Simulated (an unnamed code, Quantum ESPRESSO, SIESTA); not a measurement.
**Code comparison for InPd (P1, 2 atoms in the cell)**

Self-consistent single point, at a second geometry (atoms moved at random). First geometry:

```xyz
2
Lattice="3.2981 0.0000 0.0000 0.0000 3.2981 0.0000 0.0000 0.0000 3.2981" Properties=species:S:1:pos:R:3 pbc="T T T"
In     0.0000     0.0000     0.0000
Pd     1.6490     1.6490     1.6490
```

Second geometry:
```yaml
crystal:
  lattice:
    - [3.29806, 0.00000, 0.00000]
    - [0.00000, 3.29806, 0.00000]
    - [0.00000, 0.00000, 3.29806]
  atoms:
    - { symbol: In, position: [0.99937, 0.99882, 0.99361] }
    - { symbol: Pd, position: [0.50063, 0.50118, 0.50639] }
```

Shared settings, as the unnamed code writes them: kpoints.mp_grid.grid = 13 13 13; scf.occupations.method = gaussian; scf.occupations.width = 0.2 eV. Potentials and cutoffs stand in the table.

```csv
code,model,ΔF from the first geometry (meV/atom),pressure (GPa),largest force (eV/Å),cutoff
SIESTA,"GGA PBE, numerical atomic orbitals DZP, PseudoDojo PBE standard norm-conserving potentials (rewritten from UPF to PSML)",1.8,0.19,0.171,grid 300 Ry
Quantum ESPRESSO,"PBE, PSlibrary ultrasoft (PBE) pseudopotentials",1.7,-0.07,0.162,50 Ry
unnamed code,"PBE, default PAW files",1.7,0.84,0.156,420 eV
```

On the unnamed code's run: spin polarisation is off.

The spread over the programs that give each value: ΔF from the first geometry within 0.1 meV/atom; pressure within 0.91 GPa; largest force within 0.015 eV/Å.

SIESTA uses small atom-centred bases, whose incompleteness enters pressures, forces and empty levels differently from a plane-wave cutoff. The unnamed code's pressure is given at a fixed set of plane waves, as the other plane-wave codes print theirs; with its correction for the finite basis it is 0.91 GPa.

The starting cell comes from a database of computed structures (which also holds hypothetical and non-ambient phases and stackings), without a prior relaxation at this level. Its lattice was rescaled by a random factor within 2.5 % of one. For this run, on top of that: atoms moved at random.

Keys are those of the unnamed code.
